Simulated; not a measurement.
Band structure of FeAl (P1, 2 atoms in the cell).

```
CELL_PARAMETERS angstrom
      2.91000     0.00000     0.00000
      0.00000     2.91000     0.00000
      0.00000     0.00000     2.91000
ATOMIC_POSITIONS crystal
  Al 0.49229 0.50068 0.50528
  Fe 0.00771 0.99932 0.99472
```

Method of the run: PBE (plane waves, PAW).

Settings: kpoints.mp_grid.grid = 10 10 10; hamiltonian.xc = pbe; hamiltonian.pseudopotentials = {kind: paw} (the program's default PAW files); scf.occupations.method = gaussian; scf.occupations.width = 0.136 eV; kpoints.band_path.npoints = 8.

The starting cell has typed, rounded lattice constants, without a prior relaxation at this level. Its atoms were displaced at random from the sites of space group no. 221. Spin polarisation is off.

Levels in eV from the Fermi level, bands 6 to 13:
```json
[
 {"point": "Γ", "6": "-2.10", "7": "-2.10", "8": "0.14", "9": "0.14", "10": "0.14", "11": "6.22", "12": "6.22", "13": "6.23"},
 {"point": "X", "6": "-5.76", "7": "-1.48", "8": "-0.82", "9": "-0.82", "10": "0.26", "11": "1.19", "12": "8.60", "13": "10.87"},
 {"point": "M", "6": "-2.22", "7": "-2.00", "8": "-1.98", "9": "-0.57", "10": "-0.57", "11": "0.80", "12": "3.33", "13": "4.17"},
 {"point": "R", "6": "-3.18", "7": "-3.18", "8": "0.84", "9": "0.84", "10": "3.00", "11": "3.01", "12": "3.01", "13": "3.94"}
]
```

Bands cross the Fermi level along this path, so the cell is metallic at this level.

Keys are those of the program.
